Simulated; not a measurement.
Worked example: self-consistent single point of CoS2 (Pa-3, 12 atoms in the cell) in the unnamed code.

Method: LDA (PW92), default PAW files made with PBE (plane waves; the unnamed code).

```xyz
12
Lattice="5.4510 0.0000 0.0000 0.0000 5.4510 0.0000 0.0000 0.0000 5.4510" Properties=species:S:1:pos:R:3 pbc="T T T"
Co     0.0000     0.0000     0.0000
Co     2.7255     0.0000     2.7255
Co     2.7255     2.7255     0.0000
Co     0.0000     2.7255     2.7255
S      2.1252     2.1252     2.1252
S      0.6003     3.3258     4.8507
S      4.8507     0.6003     3.3258
S      3.3258     4.8507     0.6003
S      3.3258     3.3258     3.3258
S      4.8507     2.1252     0.6003
S      0.6003     4.8507     2.1252
S      2.1252     0.6003     4.8507
```
Moments meant for the start (each program seeds them in its own way; μB, in the order of the atoms Co Co Co Co S S S S S S S S): 3.0 3.0 3.0 3.0 0.0 0.0 0.0 0.0 0.0 0.0 0.0 0.0.

Reference input (self-consistent single point, DFT, LDA (PW92), plane waves, default PAW files made with PBE): basis.ecutwfc = 30.9 Ry; kpoints.mp_grid.grid = 4 4 4; hamiltonian.xc = lda; hamiltonian.pseudopotentials = {kind: paw} (the program's default PAW files); magnetization.spin_polarized = true; scf.occupations.method = gaussian; scf.occupations.width = 0.0147 Ry. This run's input differs from it in these lines:

```diff
@@ -32,3 +32,3 @@
     method: gaussian
-    width: 0.0147 Ry
+    width: 0.022 Ry
 output:
```

Output (repeated stretches shortened):

```
SCF iter   1: F=—  HF=-27209.450803 eV  |F-HF|=—  |Δ(HF+E_count)|=         —  Δρ=1.42e-1 (↑1.34e-1 ↓1.42e-1)  dr2=5.31e0  dr2_m=2.69e1  M=3.852 μB ∫|m|=4.219 μB  β_m=0.30  ethr=3.10e-3  ⟨swp⟩=6.1  Hψ=6491  notcnv=0
Mixer restart at iter 1: flushing history
all-band conjugate gradients solve this SCF's bands
preconditioner: auto → Kerker (q_TF=auto, 2.581 Å⁻¹)
spin=Collinear: Kerker preconditioning applied to the charge; magnetization (m = ρ↑ − ρ↓) channel mixes plain (no charge-response kernel on spin).
   [... lines left out ...]
SCF iter  14: F=—  HF=-27213.969703 eV  |F-HF|=—  |Δ(HF+E_count)|=   9.28e-9  Δρ=3.92e-6 (↑3.92e-6 ↓2.21e-6)  dr2=4.57e-8  dr2_m=1.24e-9  M=1.294 μB ∫|m|=1.349 μB  β_m=0.98  ethr=7.51e-12  ⟨swp⟩=3.2  Hψ=3709  notcnv=0  defer=190
SCF iter  15: F=-27213.969703 eV  HF=-27213.969703 eV  |F-HF|=1.40e-9  |Δ(HF+E_count)|=  1.82e-10  Δρ=6.55e-7 (↑6.55e-7 ↓4.28e-7)  dr2=1.47e-9  dr2_m=2.26e-11  M=1.294 μB ∫|m|=1.349 μB  ethr=7.51e-12  ⟨swp⟩=9.1  Hψ=7258  notcnv=0
SCF 1 converged in 15 iterations: F = -27213.969703 eV  dr2 = 1.47e-9
Magnetization: 1.2940 μB (58.6470 up, 57.3530 down)
Absolute magnetization: 1.3494 μB (∫|ρ↑−ρ↓|, with the PAW one-centre terms)
Spin contamination: 0.0095 ħ² per cell (⟨S²⟩ above its minimum at these occupations)
Per-site moments (μB) at R_I (Å): [(0.28458559577707954, 0.9439984224827482), (0.2845855957770795, 0.9439984224827485), (0.2845855957770793, 0.9439984224827485), (0.2845855957770796, 0.9439984224827485), (0.01290740272439311, 0.8578191945543814), [...]
Free energy (F): -27213.969703 eV
Internal energy: -27213.545293 eV  (E = F + TS)
E sigma→0 (E₀):  -27213.757498 eV
Entropy (-TS):   -0.424410 eV (-35.367 meV/atom)
Fermi energy:    12.964131 eV
--- Forces (eV/Å), atoms counted from 1 ---
  atom   1  Co     0.00000000    -0.00000000     0.00000000
   [... lines left out ...]
  atom  12  S     -0.48388018     0.48388018    -0.48388018
--- Stress (GPa, compression-positive) ---
       -6.456196       0.000000       0.000000
        0.000000      -6.456196       0.000000
        0.000000       0.000000      -6.456196
  P = ⅓ Tr σ = -6.4562 GPa (-64.562 kbar)
  The stress holds the Pulay correction. Without it, at fixed plane waves, as pw.x and ABINIT print it: P = -6.5374 GPa
```

The run converged in 15 iterations. Against the reference run the free energy falls by 9.4 meV/atom, the pressure goes from -6.31 to -6.46 GPa, the largest force goes from 0.804 to 0.838 eV/Å and the size of the net moment goes from 0.20 to 0.11 μB/atom.

The starting cell comes from a database of published, mostly measured structures (it also holds non-ambient and calculated ones), without a prior relaxation at this level. Its lattice was rescaled by a random factor within 2.5 % of one. The moments shrank to a small part of their start. They hang strongly on the smearing width, since the wider smearing nearly halves the net moment, so neither run gives the converged ground-state moment of CoS2. With a pressure of about -6 GPa the cell is away from its equilibrium volume at this level. The unnamed code's pressure includes its estimate of the finite-basis (Pulay) stress.

Keys are those of the unnamed code.
